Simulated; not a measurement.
Cell and atoms of molten Si$_{24}$O$_{48}$Zn: The frame is taken from the liquid, at a set temperature of 3500 K (mean kinetic temperature of the stretch 3494 K), run with the CHGNet potential and a short-range wall. O atoms were pushed apart under 1.9 Å during the dynamics, to hinder bonds among them. The volume is set by the preparation, not predicted. It is a model cell: composition and starting density were chosen by hand, and all elements were melted together. Formal charges leave 2 electrons over. The stretch lasted under a few ps.

```
ZnO48Si24
1.0
   10.32204     0.00000     0.00000
    0.00000    10.32204     0.00000
    0.00000     0.00000    10.32204
Si O Zn
24 48 1
Direct
  0.52400   0.68351   0.56295
  0.64796   0.78243   0.84782
  0.91656   0.82752   0.86151
  0.14290   0.88269   0.00828
  0.37795   0.85820   0.99331
  0.29214   0.61451   0.87053
  0.11271   0.45433   0.25839
  0.97570   0.28507   0.62546
  0.23742   0.13670   0.12461
  0.59335   0.65133   0.21188
  0.56815   0.94160   0.23990
  0.78468   0.64411   0.03769
  0.63041   0.25643   0.84308
  0.26064   0.15464   0.60063
  0.48820   0.47459   0.74815
  0.87629   0.27788   0.36020
  0.36763   0.23323   0.87695
  0.81572   0.11364   0.66326
  0.35694   0.57228   0.15583
  0.09522   0.76574   0.26829
  0.95265   0.56185   0.79143
  0.30547   0.88970   0.46902
  0.38610   0.09010   0.35094
  0.86477   0.98362   0.41696
  0.75671   0.31262   0.27384
  0.02289   0.37910   0.15334
  0.23288   0.99682   0.54073
  0.50519   0.19122   0.90991
  0.31232   0.14580   0.75478
  0.79956   0.97734   0.56877
  0.21088   0.83966   0.35607
  0.28596   0.46593   0.27312
  0.94954   0.42990   0.69347
  0.86682   0.52908   0.96174
  0.74334   0.22276   0.94320
  0.42789   0.61489   0.81005
  0.49699   0.83389   0.90692
  0.69494   0.94020   0.37842
  0.24309   0.77602   0.91888
  0.02575   0.34301   0.37093
  0.08934   0.05665   0.08194
  0.31080   0.01704   0.99202
  0.36713   0.73555   0.16327
  0.64231   0.43299   0.79608
  0.50444   0.08890   0.22792
  0.07544   0.60969   0.29456
  0.93830   0.19112   0.73848
  0.58858   0.74121   0.70768
  0.95780   0.86153   0.34151
  0.11933   0.19213   0.56999
  0.57650   0.81977   0.14601
  0.16370   0.55056   0.80389
  0.56164   0.68991   0.36588
  0.04746   0.91108   0.88488
  0.89832   0.73833   0.98318
  0.45569   0.53793   0.59941
  0.29356   0.24239   0.01614
  0.36377   0.16165   0.48466
  0.92065   0.13206   0.34131
  0.87991   0.72695   0.73476
  0.68028   0.66886   0.93580
  0.41126   0.92186   0.36228
  0.68859   0.16160   0.72760
  0.26811   0.14119   0.27108
  0.73041   0.58988   0.16363
  0.50594   0.52482   0.16512
  0.38918   0.77880   0.56985
  0.09007   0.75856   0.09626
  0.84539   0.24586   0.53401
  0.75155   0.90917   0.85675
  0.29679   0.48927   0.99359
  0.38405   0.37439   0.79486
  0.81271   0.30090   0.08910
```

All values below come from PBE, scalar-relativistic without spin-orbit coupling (plane waves to 420 eV, PAW). Sampling: the zone centre alone; Fermi-Dirac width 0.1 eV; no spin polarisation.

Q: What static pressure (without the ions' kinetic part) does the frame have on this sampling and cutoff?

A: -2.94 GPa

Q: Predict the force on each atom.

A: 
```
atom     Fx     Fy     Fz
----  -----  -----  -----
Si1   -2.18   1.02   0.08
Si2   -2.96   4.90  -3.03
Si3   -3.49   1.18  -1.59
Si4   -2.01   2.95   1.07
Si5   -0.78   0.70   1.84
Si6   -5.49  -3.42   3.32
Si7   -1.59  -1.32   0.16
Si8    2.98   2.19  -1.95
Si9   -3.96  -2.03  -7.64
Si10  -2.18   0.84   3.34
Si11   2.97   0.37   4.94
Si12   6.49  -2.00  -4.09
Si13   4.17   1.10   0.86
Si14   0.59  -4.02   1.88
Si15   1.31   3.11  -0.75
Si16   2.33   0.55   0.67
Si17  -4.21   1.60  -1.23
Si18   0.35  -0.28  -1.31
Si19  -2.71  -3.01  -1.74
Si20  -1.78   1.09   1.21
Si21   0.87  -0.65   1.74
Si22   0.43  -7.29   2.48
Si23   3.48  -0.74  -1.48
Si24  -1.27  -1.39  -4.95
O25   -0.26   0.74  -0.82
O26    1.26   0.81  -1.34
O27   -1.01   1.19   2.77
O28    3.24  -0.88   0.22
O29   -0.96   0.15  -1.87
O30    2.73   2.54   1.69
O31   -3.00  -2.43  -1.58
O32   -2.31   1.15  -1.79
O33    0.39   1.06  -0.07
O34    1.43  -3.00  -2.53
O35    0.65   1.22   1.45
O36    2.01  -0.58   0.25
O37    2.19   0.48  -1.07
O38   -0.61   0.94  -3.55
O39    3.00  -0.08  -0.40
O40   -0.15   1.99   2.34
O41    3.49  -0.68   1.10
O42    0.63  -3.67   1.24
O43   -1.25  -1.39  -1.68
O44   -3.17  -2.77  -0.49
O45   -0.27  -0.16   1.14
O46    0.04   0.56   0.18
O47   -1.27  -3.69   1.61
O48    1.44  -0.49  -3.00
O49    0.05   0.40   0.33
O50   -4.04   4.01   0.88
O51    1.56  -0.98   0.14
O52   -2.66   1.37  -1.05
O53    0.40  -0.61   1.44
O54   -1.19  -0.11  -1.40
O55   -0.02   2.42   2.72
O56    2.48  -0.77  -0.57
O57   -1.08   0.18   1.27
O58    3.32   2.74  -0.01
O59   -0.70  -6.19   1.10
O60    2.47  -1.82   1.26
O61   -3.61  -1.45  -0.12
O62    3.44   4.17  -1.60
O63   -2.77   0.22  -0.89
O64   -1.45   0.77   0.28
O65    0.07   0.32   3.57
O66    0.90   0.87  -0.04
O67   -0.63   1.36  -2.18
O68    1.10   2.06   4.14
O69    0.09   0.60   0.05
O70    1.74  -1.82  -0.28
O71    1.33   5.47   2.77
O72   -0.94  -2.37   0.21
Zn73   0.57   0.70   0.34
```
(forces in eV/Å)
